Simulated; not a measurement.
Computed paths: interstitial Cu in rock-salt TiN, neutral cell

Defect: interstitial Cu in rock-salt TiN, neutral cell. Level of theory: PBE, PAW (plane waves to 420 eV).

Cell of 64 host sites held at the relaxed PBE lattice; a 3×3×3 k-point mesh shifted by half a step; Fermi-Dirac width 0.10 eV, spin-restricted; finite-size errors left in. Energies are static. Sites that were not tried may lie lower.

Barriers: single points on a 4×4×4 k-point mesh shifted by half a step at the bands' geometries.

```json
[
 {"Route": "a concerted move, in which Cu travels most", "Start site over the lowest site run (eV)": "0.00", "Hop (Å)": "2.12", "Forward barrier (eV)": "1.46", "Backward barrier (eV)": "1.46", "Neighbours at the start": "4 N at 1.92; 4 Ti at 2.20 Å", "Neighbours at the saddle": "2 N at 1.75; 2 Ti at 2.07 Å", "Saddle order": "not checked, on a symmetry element", "Forward, on the band's own sampling (eV)": "1.43"}
]
```

Paths come from CI-NEB runs.  A band can be held on a symmetry element, so unchecked saddle points there may be too high. A further band (a concerted move, in which Cu travels most, 3.00 Å) gave 1.43 eV forward on its own sampling, 1.43 eV above the lowest site run, but a shoulder points to a second hump between its images, so it is not taken as a result.
